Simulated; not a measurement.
Consider the following.

End structure of a slab of composition Ru (10 atoms a cell, 10.0 Å from the lowest to the highest atom), built from the crystal Ru of space group 194, at the in-plane lattice given:

```
CELL_PARAMETERS angstrom
      2.70783     0.00000     0.00000
      0.00000     4.26810     0.00000
      0.00000     0.00000    27.50000
ATOMIC_POSITIONS crystal
  Ru 0.00000 0.25000 0.29295
  Ru 0.50000 0.75000 0.31838
  Ru 0.50000 0.25000 0.37493
  Ru 0.00000 0.75000 0.40359
  Ru 0.00000 0.25000 0.46146
  Ru 0.50000 0.75000 0.48989
  Ru 0.50000 0.25000 0.54775
  Ru 0.00000 0.75000 0.57641
  Ru 0.00000 0.25000 0.63296
  Ru 0.50000 0.75000 0.65839
```

Set-up: 10 atoms; mesh 11x7x1; 0.1 eV smearing; dipole correction on; all atoms relaxed; held to the start's symmetry, so lower structures may exist; no spin, no spin-orbit, no U.

Task: Predict the work function of the top face from PBE run with an electronic-structure code.

Result: 4.80 eV
